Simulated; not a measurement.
Take Na3Sb (space group P6_3/mmc, No. 194; a = 5.312 Å, c = 9.453 Å) as the base. Axes: x lies along a and z along c of the hexagonal cell.

The values are results of Kohn–Sham DFT with the PBEsol functional, run with PAW and 420 eV plane waves, spin-orbit coupling left out, not measurements.

The change: the cell is compressed by 2.25 % along x with no lateral relaxation; the atoms relax in the strained cell.

### Question
Predict the stress tensor and what it implies for the stiffness.

### Answer
Stress of the strained cell less that of the base (GPa, compression positive):
```
   1.05    0.00    0.00
   0.00    0.38    0.00
   0.00    0.00    0.12
```

Then −Δσ_ii/ε with ε = -0.0225 gives secant stiffness values (nonlinear terms included at this strain): C11 ≈ 47 GPa and C12 ≈ 17 GPa.

Stability against distortions was not tested.
